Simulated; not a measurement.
AlN, point defects

Start from a 24-atom supercell of AlN in the wurtzite structure (space group P6_3mc, No. 186) at its relaxed geometry.

```
AlN
1.0
    4.69545    -2.71092    -5.01801
    3.13030     5.42184     0.00000
    1.56515    -2.71092     5.01801
Al N
12 12
Direct
  0.10999   0.27834   0.11336
  0.77665   0.44501   0.78003
  0.44332   0.61167   0.44669
  0.10999   0.77834   0.11336
  0.77665   0.94501   0.78003
  0.44332   0.11167   0.44669
  0.72110   0.30612   0.22447
  0.38776   0.47278   0.89114
  0.05443   0.63945   0.55780
  0.72110   0.80612   0.22447
  0.38776   0.97278   0.89114
  0.05443   0.13945   0.55780
  0.90384   0.38142   0.52566
  0.57050   0.54808   0.19233
  0.23717   0.71475   0.85900
  0.90384   0.88142   0.52566
  0.57050   0.04808   0.19233
  0.23717   0.21475   0.85900
  0.84828   0.24253   0.97011
  0.51495   0.40919   0.63677
  0.18161   0.57586   0.30344
  0.84828   0.74253   0.97011
  0.51495   0.90919   0.63677
  0.18161   0.07586   0.30344
```

One neutral defect a cell, atoms relaxed at fixed cell.

The values are results of PBE (PAW, no SOC), not measurements.

```json
[
 {"change": "perfect supercell", "pressure": "0.0 GPa", "gap of the supercell": "4.03 eV", "largest displacement of a host atom from its site in the perfect cell": "–"},
 {"change": "Sb on a N site", "pressure": "19.1 GPa", "gap of the supercell": "1.29 eV", "largest displacement of a host atom from its site in the perfect cell": "___"},
 {"change": "Ga on a Al site, symmetric start", "pressure": "1.6 GPa", "gap of the supercell": "3.84 eV", "largest displacement of a host atom from its site in the perfect cell": "0.06 Å"},
 {"change": "Al vacancy", "pressure": "3.0 GPa", "gap of the supercell": "0.06 eV", "largest displacement of a host atom from its site in the perfect cell": "0.22 Å"},
 {"change": "N interstitial (started 1.84 Å from the nearest host atom)", "pressure": "___", "gap of the supercell": "0.21 eV", "largest displacement of a host atom from its site in the perfect cell": "0.11 Å"},
 {"change": "H interstitial (started 1.84 Å from the nearest host atom)", "pressure": "1.7 GPa", "gap of the supercell": "0.20 eV", "largest displacement of a host atom from its site in the perfect cell": "0.04 Å"}
]
```

Complete the table.


- Sb on a N site, largest displacement of a host atom from its site in the perfect cell: 0.75 Å
- N interstitial (started 1.84 Å from the nearest host atom), pressure: 6.6 GPa

The magnetic state is the one reached from the starting moments; the real material's order can differ, and small cells can't hold many antiferromagnetic ones. The cell is small, so the values are those of an ordered compound at a high defect concentration; dilute-limit values will differ. Defects with a symmetric start kept the site's symmetry and may sit on a saddle; the others started slightly shaken. With Sb present, leaving out spin-orbit coupling can change the band edges. Seeded moments were not kept for Sb on a N site and Ga on a Al site. Where the two band edges lie in opposite spin channels, the gap is a spin-flip gap.
